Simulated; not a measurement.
# HgS: uniaxial strain ε_zz = +1.50 %

Take HgS in the zinc blende structure (space group F-43m, No. 216; a = 5.9916 Å) as the base. Axes: x, y, z lie along the cube axes.

One thing is altered: uniaxial strain ε_zz = +1.50 %, all other strain components held at zero; the atoms relax in the strained cell.

Calculations: PBE (PAW; 420 eV plane waves; no spin-orbit coupling). k-mesh 10×10×10 (Γ-centred); smearing 0.05 eV (Fermi–Dirac).

The volume per atom goes up by 0.40 Å³, from 26.89 Å³ to 27.29 Å³ and the space group becomes I-4m2 (No. 119) (base: F-43m (No. 216)). The shortest interatomic distance increases by 0.013 Å to 2.607 Å and the energy increases by 1.1 meV/atom. The pressure (mean of the normal stresses, compression positive) goes from zero to -0.7 GPa and the band gap remains zero. The stress (xx, yy, zz, yz, xz, xy; compression positive) amounts to (-0.6, -0.6, -0.9, 0.0, 0.0, 0.0) GPa (rough).

The mesh was chosen for an insulator and is coarse for the gapless case. Without a gap, meshes like the base's 10×10×10 leave anisotropic stresses uncertain by several tenths of a GPa, and small strain energies with them. With Hg present, leaving out spin-orbit coupling can change the band edges. Whether these cells are dynamically stable was not tested. All final runs are without spin polarisation. The zero or small gap of HgS can change with the level of theory.
